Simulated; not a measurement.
The reference is PtS2 in the CdI2 type structure (space group P-3m1, No. 164; a = 3.559 Å, c = 4.385 Å; layered).

Calculations: PBEsol-D3(BJ), PAW, 420 eV (spin-orbit coupling left out).

Before the change:

```
Item                              Result
----------------------------  ----------
In-plane lattice parameter a  6.726 bohr
Band gap                            zero
```

Modification: a free-standing slab of 2 layers (6 atoms, 3 a layer) is cut normal to the stacking axis, with 15 Å of vacuum and the in-plane cell relaxed.

Q: What happens to the in-plane lattice parameter a?

A: The in-plane lattice parameter a decreases by 0.051 bohr, from 6.726 bohr to 6.675 bohr.

Q: Predict the new band gap.

A: The band gap becomes 0.58 eV (base: zero).

Q: What happens to the thickness between the outermost nuclei?

A: The thickness between the outermost nuclei comes out as 6.92 Å.

Q: How does this affect the excess energy per area of both faces?

A: The excess energy per area of both faces (slab less bulk energy over the cell's area: twice a surface energy) amounts to 1.0 J/m² (uncertain by up to 0.09 J/m²).

The excess energy carries the mismatch between the slab's and the bulk's meshes. Spin-orbit coupling, missing from the scalar runs, can matter with Pt. Stability against distortions was not tested. All final runs are without spin polarisation. PBEsol-D3(BJ) pulls the layers of PtS2 much too close together: measured bulk PtS2 has a clearly longer c and is a semiconductor. The zero gap of the bulk and the large excess energy, high for a layered crystal, belong to this overbound structure.
